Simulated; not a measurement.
Step 3 of the relaxation of H interstitial started at a bond centre in 2H silicon carbide, charge +1: positions (Å) and forces (eV/Å). Level of theory: PBE, PAW (plane waves to 420 eV). 2×2×2 shifted k-points, no spin polarisation. The relaxation began from host sites, with small random moves. Other starts of this defect can end lower.

```
97
Lattice="9.2765 0.0000 0.0000 0.0000 10.7116 0.0000 0.0000 0.0000 10.1479" Properties=species:S:1:pos:R:3:forces:R:3 pbc="T T T"
Si     0.0010     1.7928    -0.3476    0.0449    0.1258   -4.7260
Si    -0.0080     3.6339     2.5762    0.0537   -0.1573    0.1075
Si     1.6057     0.8586     2.5831   -0.2439    0.1418    0.1150
Si     1.5546     4.4729    -0.0026    0.0265    0.0598    0.0491
C     -0.0044     1.7807     2.1322    0.1096    0.0814    0.7475
C     -0.0017     3.5827     4.4684   -0.0024   -0.0237   -0.0512
C      1.5549     0.8873     4.4728    0.0209   -0.0129   -0.0344
C      1.5385     4.4637     1.9050    0.0515   -0.0195   -0.0286
Si    -0.0012     1.7885     5.0739    0.0102   -0.0370   -0.1042
Si    -0.0023     3.5966     7.5632    0.0894    0.0763   -0.0314
Si     1.5631     0.8836     7.5587    0.1239   -0.0897   -0.0263
Si     1.5525     4.4748     5.0774    0.0877   -0.0199   -0.0387
C     -0.0023     1.7856     6.9779    0.0063    0.0639    0.1679
C     -0.0011     3.6049     9.4804   -0.0006   -0.2209    0.1952
C      1.5705     0.8775     9.4705   -0.1901    0.1552    0.3253
C      1.5591     4.4702     6.9776   -0.1266   -0.0084    0.0176
Si    -0.0026     7.1418     0.0044    0.0362   -0.0330    0.0070
Si     0.0020     8.9283     2.5393   -0.0881   -0.0373    0.0342
Si     1.5460     6.2527     2.5348   -0.0314    0.0862    0.0422
Si     1.5448     9.8072    -0.0107    0.0242    0.0013    0.1300
C     -0.0025     7.1468     1.9094    0.0307   -0.0436   -0.0477
C     -0.0027     8.9291     4.4444    0.0445   -0.0183   -0.0184
C      1.5447     6.2520     4.4415    0.0208   -0.0003   -0.0098
C      1.5400     9.8247     1.9013    0.1862   -0.0778   -0.0418
Si    -0.0017     7.1414     5.0760   -0.0019    0.0130   -0.0280
Si     0.0003     8.9244     7.6161   -0.0159   -0.0655   -0.0303
Si     1.5501     6.2537     7.6132   -0.0426    0.0616   -0.0255
Si     1.5497     9.8046     5.0804   -0.0528   -0.0021   -0.0587
C      0.0003     7.1429     6.9846   -0.0066   -0.0311   -0.0257
C     -0.0004     8.9254     9.5249   -0.0935    0.0772   -0.1101
C      1.5468     6.2540     9.5200   -0.0442   -0.0548   -0.0263
C      1.5465     9.8070     6.9792    0.0126    0.0659   -0.0061
Si     3.0973     1.7927    -0.0044    0.0130    0.0253   -0.0011
Si     3.0910     3.5736     2.5444   -0.0170    0.0521   -0.1036
Si     4.6314     0.8857     2.5299    0.1451    0.0885   -0.0238
Si     4.6396     4.4668     0.0031   -0.0870    0.0571    0.0033
C      3.0886     1.7921     1.9010   -0.0126   -0.1231    0.0106
C      3.0910     3.5702     4.4411    0.0099    0.0139    0.1026
C      4.6389     0.8915     4.4323   -0.0291    0.0159    0.1024
C      4.6340     4.4627     1.9051    0.0121    0.0092    0.0456
Si     3.1040     1.7876     5.0793   -0.0017    0.0819   -0.0731
Si     3.0956     3.5761     7.6130    0.0377   -0.0032    0.0086
Si     4.6384     0.8927     7.6095   -0.0280   -0.0419    0.0649
Si     4.6408     4.4666     5.0738   -0.0776   -0.0291   -0.0195
C      3.1018     1.7942     6.9787   -0.0320   -0.0402   -0.0234
C      3.0905     3.5731     9.5243    0.0189   -0.0159   -0.1266
C      4.6344     0.8950     9.5200    0.0385   -0.0323   -0.0706
C      4.6386     4.4637     6.9811    0.0137   -0.0174    0.0078
Si     3.0943     7.1420    -0.0022    0.0259   -0.0126    0.0041
Si     3.0953     8.9176     2.5339   -0.0637    0.0546    0.0006
Si     4.6354     6.2502     2.5383    0.0094   -0.0565   -0.0111
Si     4.6332     9.8172    -0.0004    0.0976    0.0242   -0.0164
C      3.0909     7.1392     1.9015   -0.0005   -0.0056    0.0348
C      3.0944     8.9270     4.4395   -0.0233   -0.0395    0.0095
C      4.6376     6.2479     4.4431   -0.0010    0.0194   -0.0075
C      4.6347     9.8164     1.9027    0.0226    0.0065    0.0097
Si     3.0931     7.1415     5.0718   -0.0027   -0.0052    0.0087
Si     3.0962     8.9225     7.6087    0.0313   -0.0021    0.0088
Si     4.6376     6.2474     7.6081    0.0064    0.0578    0.0128
Si     4.6391     9.8185     5.0713   -0.0136    0.0096    0.0066
C      3.0925     7.1420     6.9783    0.0236   -0.0095    0.0175
C      3.0935     8.9286     9.5155   -0.0485   -0.0461   -0.0240
C      4.6388     6.2473     9.5146   -0.0231    0.0163    0.0106
C      4.6389     9.8226     6.9813   -0.0119   -0.0081   -0.0584
Si     6.1742     1.7927    -0.0058   -0.0079   -0.0209    0.0451
Si     6.1784     3.5734     2.5363   -0.0069   -0.0199    0.0376
Si     7.6720     0.8604     2.5830    0.1185   -0.0067    0.1618
Si     7.7172     4.4723    -0.0084    0.0200    0.0212    0.1252
C      6.1895     1.7864     1.8993   -0.1633   -0.0443    0.0339
C      6.1836     3.5696     4.4418    0.0038    0.0261   -0.0268
C      7.7201     0.8881     4.4725   -0.0164    0.0154   -0.0563
C      7.7248     4.4607     1.9014    0.0352    0.1290   -0.0385
Si     6.1725     1.7914     5.0746   -0.0170   -0.0087    0.0074
Si     6.1793     3.5731     7.6186    0.0044    0.0511   -0.1777
Si     7.7090     0.8815     7.5596   -0.0552   -0.0408    0.0265
Si     7.7198     4.4708     5.0758   -0.0330    0.0647    0.0379
C      6.1748     1.7921     6.9774   -0.0011    0.0112   -0.0179
C      6.1826     3.5719     9.5191   -0.0006   -0.0324   -0.0012
C      7.7032     0.8769     9.4766    0.2014    0.2554    0.2019
C      7.7219     4.4703     6.9814   -0.0559   -0.0002   -0.0670
Si     6.1805     7.1404     0.0000    0.0141    0.0354   -0.0387
Si     6.1821     8.9219     2.5324   -0.1153   -0.0732    0.0421
Si     7.7256     6.2585     2.5341    0.0081   -0.0644    0.0425
Si     7.7243     9.8160    -0.0037    0.1006   -0.2155    0.0465
C      6.1796     7.1377     1.9022    0.0099    0.0774    0.0394
C      6.1819     8.9266     4.4396    0.0145   -0.0128   -0.0133
C      7.7292     6.2506     4.4408   -0.0317   -0.0029    0.0123
C      7.7271     9.8171     1.9048    0.0318    0.1207   -0.0414
Si     6.1813     7.1431     5.0721    0.0201   -0.0322    0.0096
Si     6.1808     8.9240     7.6113   -0.0129   -0.0179   -0.0025
Si     7.7268     6.2562     7.6121    0.0241    0.0174   -0.0169
Si     7.7249     9.8081     5.0767    0.0468   -0.0436    0.0516
C      6.1818     7.1423     6.9796    0.0065    0.0108   -0.0052
C      6.1843     8.9291     9.5174   -0.0718   -0.0228    0.0026
C      7.7300     6.2504     9.5190   -0.0208    0.0242   -0.0260
C      7.7311     9.8110     6.9818   -0.0356   -0.0421   -0.0947
H     -0.0230     1.7265     1.0319   -0.0864   -0.2589    3.3194
```

The cell's energy here lies 0.61 eV above the relaxed end, reached after 9 steps.
